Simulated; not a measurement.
Take PbTe in the rock salt structure (space group Fm-3m, No. 225; a = 6.4424 Å) as the base.

The other end (x = 1) is SnTe in the rock salt structure (space group Fm-3m, No. 225): 31.09 Å³/atom.

Calculations: PBEsol/PAW, scalar-relativistic without spin-orbit coupling, earlier PAW set.

Base values:

| Property | Result |
|---|---|
| Band gap | 0.65 eV |

Now apply this change: Sn replaces 75.0 % of the Pb, ordered in a cell of 8 atoms (starting symmetry R-3m) and fully relaxed.

Starting cell:

```xyz
8
Lattice="-3.1640 0.0000 -3.1640 -3.1640 3.1640 0.0000 6.3280 9.4920 -9.4920" Properties=species:S:1:pos:R:3 pbc="T T T"
Te     0.0000     0.0000     0.0000
Te     0.0000     3.1640    -3.1640
Te     0.0000     6.3280    -6.3280
Te     0.0000     9.4920    -9.4920
Sn    -3.1640     3.1640    -3.1640
Sn    -3.1640     6.3280    -6.3280
Sn     3.1640     6.3280    -6.3280
Pb     3.1640     9.4920    -9.4920
```

Q: Predict the new mean first-shell distances.

A: The mean first-shell distances is Pb–Te 3.215 Å (end compound 3.221 Å), Sn–Te 3.147 Å (end compound 3.144 Å).

Q: What happens to the band gap?

A: The band gap goes from 0.65 eV to zero.

These are small ordered cells, not random alloys; other orderings at the same x differ. Spin-orbit coupling, missing from the scalar runs, can matter with Pb and Te. Whether these cells are dynamically stable was not tested. All final runs are without spin polarisation. Gaps under 0.05 eV, about the width of the smearing, are given as zero. The zero gap of Sn3PbTe4 can change with the level of theory.
